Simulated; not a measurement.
## hcp Sc (0 0 1) on silicon (0 0 1) (film strained to the substrate, started from cuts of the bulks and a machine-learned relaxation; slabs Si36 and Sc20, which can lie off the formulas)

A periodic stack without vacuum, hcp Sc (0 0 1) on silicon (0 0 1) (film strained to the substrate, started from cuts of the bulks and a machine-learned relaxation; slabs Si36 and Sc20, which can lie off the formulas): substrate slab Si36, film Sc20, surface cells [[0, -1], [3, 1]] and [[1, -1], [3, 2]], film strained by -4.9 and -1.1 %, outermost planes Si/Si and Sc/Sc as cut, which need not be the usual terminations and can put a slab off its formula.

The start was prepared with a machine-learned potential, and the result is one local minimum, with the in-plane cell held and forces under 0.04 eV/Å; here the film has left the hcp (0 0 1) stacking: most of its atoms lie in layers of three, as in the silicon, instead of five. At the second interface a Sc atom has sunk into the silicon, hence the negative height below. The barriers belong to this rearranged film, not to hcp Sc.

The numbers are results of PBE (plane waves to 420 eV, PAW), not measurements. No spin–orbit coupling; the runs are not spin-polarised; PBE gaps are too small against experiment. Its k-point mesh 5×3×1, Fermi–Dirac width 0.05 eV.

- interface area = 44.9 Å²
- period = 26.28 Å
- heights between the nearest atoms of the two slabs at the two interfaces = 0.62 and -0.92 Å
- Sc–Si contacts across the interfaces within 1.22 times the sum of covalent radii = 44, mean 2.84 Å
- hole barrier (PBE, at the middle of a substrate layer that carries a field) = 0.55 eV
- electron barrier (PBE, at the middle of a substrate layer that carries a field) = 0.06 eV
- slope of the mean potential energy in the substrate = -1.3 MV/cm × e (the two interfaces differ, and across the layer this shifts the band edges by more than the electron barrier, whose small value is thus uncertain)

```xyz
56
Lattice="5.4694 0.0010 0.0818 2.7354 8.2044 -0.1009 1.0740 1.5841 26.2782" Properties=species:S:1:pos:R:3 pbc="T T T"
Si     3.0971     8.1197     2.0864
Si     2.9865     2.9229     1.6676
Si     5.6244     5.2876     2.0734
Si     2.3681     0.7088     0.9094
Si     4.1385     4.7547     0.1754
Si     6.6773     7.1756     1.0709
Si     5.7764     8.1783     4.7040
Si     5.7463     2.6691     4.8161
Si     2.9786     5.4038     4.7818
Si     4.3290     1.4085     3.3919
Si     1.6524     4.0236     3.3596
Si     4.3813     6.7321     3.4612
Si     2.9887     8.1990     7.4254
Si     2.9780     2.7258     7.5105
Si     5.6968     5.4813     7.5162
Si     1.6327     1.3326     6.1421
Si     4.3726     4.0716     6.1496
Si     7.0846     6.8315     6.1532
Si     5.6766     8.2528    10.1971
Si     5.6680     2.7823    10.2845
Si     2.9297     5.5130    10.2076
Si     4.3259     1.3867     8.9219
Si     1.5892     4.1264     8.8298
Si     4.3192     6.8600     8.8489
Si     2.9037     8.2985    12.8675
Si     2.8802     2.8339    12.9756
Si     5.6240     5.5618    12.9683
Si     1.5511     1.4413    11.6126
Si     4.2785     4.1680    11.6152
Si     7.0142     6.9064    11.6122
Si     5.6334     8.3337    15.7304
Si     5.5473     2.8783    15.8839
Si     2.8470     5.6184    15.8098
Si     4.2572     1.4966    14.3599
Si     1.4895     4.2273    14.3119
Si     4.2365     6.9424    14.2972
Sc     2.7707     2.8644    16.4716
Sc     5.1405     2.9231    18.5861
Sc     2.9159     5.4727    18.5254
Sc     5.5981     5.6346    16.5975
Sc     8.3847     8.3820    16.5303
Sc     3.0488     0.3053    18.5015
Sc     2.2473     2.8884    20.1362
Sc     2.9781     5.2776    21.9282
Sc     5.6976     5.8314    20.3292
Sc     3.0881     8.2721    19.9471
Sc     3.1715     0.5266    21.8557
Sc     4.9961     2.9318    21.8915
Sc     1.7559     2.9578    23.7313
Sc     5.7958     6.2471    23.6555
Sc     8.7461     8.0588    23.0167
Sc     4.3838     1.1835    24.7854
Sc     1.2802     4.0980    27.3536
Sc     4.2668     4.1045    25.2203
Sc     7.9523     6.5252    25.7972
Sc     4.4627     8.8417    25.6809
```
